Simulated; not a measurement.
This concerns the strain energy of AlN, cell A over cell B. The value is E(A) − E(B), in meV per atom.

A: AlN (wurtzite, P6₃mc), 4 atoms in the cell, strained: lattice held at the given values, k-point mesh 10×10×6 on the run's own vectors.
```
CELL_PARAMETERS angstrom
      3.25373     0.00000     0.00000
     -1.62687     2.81782     0.00000
      0.00000     0.00000     4.91662
ATOMIC_POSITIONS crystal
  Al 0.66667 0.33333 0.49421
  Al 0.33333 0.66667 0.99421
  N  0.66667 0.33333 0.88579
  N  0.33333 0.66667 0.38579
```

B: AlN (wurtzite, P6₃mc), 4 atoms in the cell, practically unstrained for PBE: lattice held at the given values, close to PBE's equilibrium, k-point mesh 11×11×6 on the run's own vectors.
```
AlN
1.0
    3.12859     0.00000     0.00000
   -1.56429     2.70944     0.00000
    0.00000     0.00000     5.01696
Al N
2 2
Direct
  0.66667   0.33333   0.49929
  0.33333   0.66667   0.99929
  0.66667   0.33333   0.88071
  0.33333   0.66667   0.38071
```

All numbers come from an electronic-structure code, plane waves with PAW, the program's default PAW set, cutoff 420 eV, 500 eV for r2SCAN. The structures are at rest with PBE, within the held lattices; other levels are single points on them. HSE06 runs on coarser k-point meshes, mended by the PBE difference between the two meshes. Neutral cells; Fermi-Dirac smearing of at most 0.05 eV in the solids, energies taken to zero width. The lattices are those relaxed with PBE or held as stated, so at other levels the solids can be strained, which adds to the spread. A dispersion term (D3(BJ), or D4 for r2SCAN) was computed beside these levels and is taken off wherever the name lacks it. No zero-point or thermal terms.

Q: Predict the value from r2SCAN.

A: 63 meV/atom for A less B, so AlN (wurtzite, P6₃mc) (B) lies lower.

Q: What do the other levels give, and how wide is the spread?

A: 
| Functional | value (meV/atom) | less r2SCAN |
|---|---|---|
| PBE | 42 | -21 |
| HSE06 | 64 | 1 |

The levels span 22 meV/atom, from PBE (42) to HSE06 (64).
